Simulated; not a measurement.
# Ge under a change: tensor shear ε_xy = +0.86 %

Take Ge in the diamond structure (space group Fd-3m, No. 227; a = 5.6744 Å) as the base. Axes: x, y, z lie along the cube axes.

One thing is altered: a pure shear with ε_xy = ε_yx = 0.0086, atoms relaxed at fixed cell.

Method: DFT with r2SCAN, PAW potentials and a 500 eV plane-wave cutoff, no spin-orbit coupling. Γ-centred 10×10×10 mesh, Fermi–Dirac width 0.05 eV.

The volume per atom stays 22.84 Å³ and the space group goes from Fd-3m (No. 227) to Imma (No. 74). The shortest interatomic distance falls by 0.007 Å to 2.450 Å and the energy rises by 1.4 meV/atom. The pressure (mean of the normal stresses, compression positive) is nearly the same (0.01 GPa against 0.02 GPa) and the band gap falls by 0.09 eV (0.36 eV → 0.27 eV); the highest filled level stays at Γ, while the lowest empty level moves from Γ to a zone-boundary point (L of the unstrained crystal), just below the one at Γ. The stress (xx, yy, zz, yz, xz, xy; compression positive) is (0.03, 0.03, 0.01, 0.00, 0.00, -1.14) GPa.

The sheared cell carries an imposed strain. Stability against distortions was not tested. Real unstrained Ge is an indirect semiconductor with its lowest empty level at L, so the direct gap of the base, and with it the move from Γ to L, belongs to this level of theory.
